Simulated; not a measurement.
## A computed series for Lu: response to strain

Base system: Lu in the hcp (Mg type) structure (space group P6_3/mmc, No. 194; a = 3.443 Å, c = 5.367 Å; relaxed with 0.1 eV smearing). Axes: x lies along a and z along c of the hexagonal cell.

Strains are applied to the cell and any free atomic positions relax.

Level of theory: PBEsol, PAW, 420 eV (no spin-orbit coupling).

Notes on the quantities. energy relative to the base: free energy F.

```json
[
 {"change": "base", "shortest interatomic distance": "3.340 Å", "energy relative to the base": "0 meV/atom"},
 {"change": "tensor shear ε_xz = +0.86 %", "shortest interatomic distance": "3.316 Å", "energy relative to the base": "+0.9 meV/atom"},
 {"change": "tensor shear ε_xz = +0.29 %", "shortest interatomic distance": "3.332 Å", "energy relative to the base": "+0.1 meV/atom"},
 {"change": "tensor shear ε_xz = +2.00 %", "shortest interatomic distance": "…", "energy relative to the base": "+4.6 meV/atom"},
 {"change": "tensor shear ε_xz = +1.71 %", "shortest interatomic distance": "3.295 Å", "energy relative to the base": "…"},
 {"change": "tensor shear ε_xz = +0.57 %", "shortest interatomic distance": "…", "energy relative to the base": "+0.4 meV/atom"},
 {"change": "tensor shear ε_xz = +1.14 %", "shortest interatomic distance": "…", "energy relative to the base": "+1.5 meV/atom"},
 {"change": "tensor shear ε_xz = +1.43 %", "shortest interatomic distance": "3.302 Å", "energy relative to the base": "+2.4 meV/atom"}
]
```

Question: Complete the table.

Answer: 
- tensor shear ε_xz = +2.00 %, shortest interatomic distance: 3.287 Å
- tensor shear ε_xz = +1.71 %, energy relative to the base: +3.4 meV/atom
- tensor shear ε_xz = +0.57 %, shortest interatomic distance: 3.324 Å
- tensor shear ε_xz = +1.14 %, shortest interatomic distance: 3.308 Å

Whether these cells are dynamically stable was not tested.
